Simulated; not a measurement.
# As on a C site (surface) in a cell of 75 Å² of the (000-1) surface of 4H silicon carbide (H on every top atom; a constructed slab, bottom: H on every bottom atom)

These are PBE (plane waves to 420 eV, PAW) values and carry that method's errors.

Set-up: 90 atoms, 10.8 Å thick at the start with caps and adatoms (thin: gaps and levels are the slab's own); mesh 3x3x1; 0.01 eV smearing; dipole correction on; 9 atoms held, the rest relaxed; start symmetry kept, larger cells not searched; spin-polarised, ending with about 1.0 μB a cell; orders that need a larger cell were not tried, no spin-orbit, no U.

The formation energy against rhombohedral As, graphite is 3.35 eV, the gap of the slab on its k-mesh is 0.89 eV and the highest filled level below the top vacuum level is 3.62 eV. The change of the step from the bottom to the top vacuum level, against the clean slab comes out as 0.84 eV. The energy released by relaxation comes out as 9.67 eV (large because the start is squeezed: As sits exactly on the C site, with its H cap still at the C–H distance), the magnetic moment of the cell is 1.00 μB and the largest move of a host atom comes out as 1.55 Å. The host atoms include the H caps, and As is larger than the C it replaces and pushes outward, so a large move need not mean that the host reconstructs. The cost is roughly 60 core-minutes.
